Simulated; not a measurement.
The reference is Cs$_{2}$NaBiF$_{6}$ (space group Fm-3m, No. 225; a = 9.3522 Å).

(Cell as relaxed with PBE.)

Levels (PAW): PBE (420 eV, no spin-orbit coupling); PBEsol (420 eV, scalar-relativistic without spin-orbit coupling).

Each level relaxes its own structure.

```tsv
base	PBE	PBEsol
volume per atom	20.45 Å³	19.17 Å³
lattice parameter a	9.352 Å	9.154 Å
band gap	5.03 eV	4.96 eV
```

The change: a hydrostatic pressure of 0.3 GPa.

```tsv
quantity	PBE	PBEsol
lattice parameter a	9.322 Å	9.127 Å
shift of the gap caused by the change	+0.01 eV	0.00 eV
band gap	5.04 eV	4.96 eV
```

PBE's lattice parameter a lies 0.195 Å above PBEsol's (2.1 %); PBE's band gap lies 0.086 eV above PBEsol's. Neither level is exact; PBEsol is the comparison here, not a measurement.

Spin-orbit coupling, missing from the scalar runs, can matter with Bi. Load acts through the strain it causes; cell and atoms are relaxed under it. Whether these cells are dynamically stable was not tested.
